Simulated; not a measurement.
We look at the formation energy of TlCl (CsCl type, Pm-3m) from the elements. Reaction: Tl (hcp) + 1/2 Cl2 (gas) → TlCl (CsCl type). The sign is products less reactants. The value is per atom of the solid.

TlCl (CsCl type, Pm-3m), 2 atoms in the cell, k-point mesh 10×10×10 on the run's own vectors.
```
CELL_PARAMETERS angstrom
      3.91770     0.00000     0.00000
      0.00000     3.91770     0.00000
      0.00000     0.00000     3.91770
ATOMIC_POSITIONS crystal
  Tl 0.00000 0.00000 0.00000
  Cl 0.50000 0.50000 0.50000
```

Tl (hcp, P6₃/mmc), 2 atoms in the cell, k-point mesh 24×24×12 on the run's own vectors. Conventional cell: a = 3.5022 Å, b = 3.5022 Å, c = 5.5685 Å, α = 90.00°, β = 90.00°, γ = 120.00°.

An isolated Cl2 molecule (singlet) in a box of 11 × 11 × 14 Å.

Computed with an electronic-structure code (plane waves, PAW), the program's default PAW set, cutoff 420 eV. The structures are at rest with PBE+D3(BJ); other levels are single points on them. HSE06 runs on coarser k-point meshes, mended by the PBE difference between the two meshes. Some cells are metallic or hold partly filled levels, where a hybrid on a coarse mesh is less sure. Neutral cells; Fermi-Dirac smearing of at most 0.10 eV in the solids, energies taken to zero width. The lattices are those relaxed with PBE+D3(BJ), so at other levels the solids can be strained. A dispersion term (D3(BJ), or D4 for r2SCAN) was computed beside these levels and is taken off wherever the name lacks it. Nuclei at rest; no vibrational terms. The runs are scalar-relativistic, without spin-orbit coupling.

**Question.** Give the value at the level HSE06.

**Answer.** -1.04 eV/atom, for Tl (hcp) + 1/2 Cl2 (gas) → TlCl (CsCl type).

The program is a first-principles code.
